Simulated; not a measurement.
A run: Sr with a change (uniaxial strain ε_zz = +0.50 %); PBE (PAW; 420 eV plane waves; no spin-orbit coupling).

Input:

Input:
```yaml
crystal:
  lattice:
    - [0, 3.0144601736, 3.0295324745]
    - [3.0144601736, 0, 3.0295324745]
    - [3.0144601736, 3.0144601736, 0]
  atoms:
    - { symbol: Sr, position: [0, 0, 0] }
basis: { ecutwfc: 420, ecutrho_ratio: 4, xc_grid: 2, fft_grid_basis: typed }
kpoints: { mp_grid: { grid: [13, 13, 13] } }
hamiltonian:
  xc: pbe
  dispersion: none
  pseudopotentials: { kind: paw }
scf: { occupations: { method: fermi_dirac, width: 0.05 }, convergence: { dr2_threshold: 0.0000000001 } }
relax: { f_tol: 0.005, max_steps: 50 }
output: { forces: true, stress: true }
checkpoint: { write: state.ck, write_every: 1000 }
```

Output (explanatory and most iteration lines left out):

```
Relaxation: its limit of steps is 50 (relax.max_steps)
Pseudopotential: Sr, paw, valence charge 10
Crystal: 1 atoms, lattice volume = 55.059 Å³
Basis set: ecut = 420 eV, 1067 PW (Γ), exchange–correlation on 60×60×60 points (8 copies of the dense FFT grid, shifted against one another)
Bands: 9, of which v1, the nominal top of the filled ones, is band 5 counted from 1 (4 counted from 0)
Symmetry: 16 space group operations
Space group: I4/mmm (ITA 139), of the structure as read, at distance tolerance 3.8e-5 Å
k-points: 196 of 2197
Functional: x = pbe(κ = 0.804, μ = 0.2195149727645171), c = pbe(β = 0.06672455060314922)
SCF iter   1: F=—  HF=-3544.226069 eV  |F-HF|=—  |Δ(HF+E_count)|=         —  Δρ=9.38e-4  dr2=7.72e-4  ethr=1.77e-3  ⟨swp⟩=7.1  Hψ=15746  notcnv=0
SCF iter   2: F=—  HF=-3544.226566 eV  |F-HF|=—  |Δ(HF+E_count)|=   4.97e-4  Δρ=5.91e-4  dr2=3.83e-4  ethr=7.72e-6  ⟨swp⟩=2.5  Hψ=4504  notcnv=0
SCF 1 converged in 8 iterations: F = -3544.226585 eV  dr2 = 7.12e-13
relax step   1: F+E_penalty+E_count = -3544.22658457 eV  Δ(F+E_penalty+E_count) = +0.000e0 eV  max|allowed force component| = 0.000e0 eV/Å  Δτ_max = 0.0000 Å  (8 SCF iters, accepted)
SCF converged after 8 iterations
Free energy (F): -3544.226585 eV
Internal energy: -3544.214786 eV  (E = F + TS)
E sigma→0 (E₀):  -3544.220685 eV
Entropy (-TS):   -0.011799 eV (-11.799 meV/atom)
Fermi energy:    5.068564 eV
--- Forces (eV/Å), atoms counted from 1 ---
  atom   1  Sr     0.00000000     0.00000000     0.00000000
--- Stress (GPa, compression-positive) ---
       -0.041759      -0.000000       0.000000
       -0.000000      -0.041759       0.000000
        0.000000       0.000000      -0.064805
  P = ⅓ Tr σ = -0.0494 GPa (-0.494 kbar)
--- Relaxed structure (1 steps of the walk, 1 accepted, 0 SCFs on fresh bases) ---
  atoms:
    - { symbol: Sr, position: [0.0, 0.0, 0.0] }
```

No phonon test of stability was made. The cell was made from Sr in the fcc (Cu type) structure (space group Fm-3m, No. 225) by this change: uniaxial strain ε_zz = +0.50 %.
